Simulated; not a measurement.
The reference is W in the fcc (Cu type) structure (space group Fm-3m, No. 225; a = 3.998 Å).

The other end (x = 1) is Pt in the fcc (Cu type) structure (space group Fm-3m, No. 225): 15.04 Å³/atom, gap zero.

Calculations: plane-wave PAW DFT at the PBEsol level (unnamed code 420 eV), no spin-orbit coupling.

Before the change:

The volume per atom is 15.97 Å³ and the band gap is zero.

Perturbation: a fraction x = 0.75 of the W sites is given to Pt, ordered in a cell of 4 atoms (starting symmetry Pmmm) and fully relaxed.

Tabulated Pauling electronegativity and covalent radius: W 2.36, 1.62 Å; Pt 2.28, 1.36 Å.

Starting cell:

```
CELL_PARAMETERS angstrom
      0.00000    -1.96920    -1.96920
     -3.93840     0.00000     0.00000
      0.00000     3.93840    -3.93840
ATOMIC_POSITIONS crystal
  W  0.00000 0.00000 0.00000
  Pt 0.50000 0.50000 0.75000
  Pt 0.00000 0.00000 0.50000
  Pt 0.50000 0.50000 0.25000
```

Problem. What happens to the mixing energy?

Solution. The mixing energy amounts to -0.39 eV/atom (to 0.01 eV only: unlike meshes or grids).

Problem. What happens to the volume per atom?

Solution. The volume per atom shrinks by 0.95 Å³ (15.97 Å³ → 15.02 Å³).

Problem. Predict the new band gap.

Solution. The band gap remains zero.

These are small ordered cells, not random alloys; other orderings at the same x differ. Whether these cells are dynamically stable was not tested. The final runs are not spin-polarised. This is not the structure that W has at room temperature and ambient pressure.
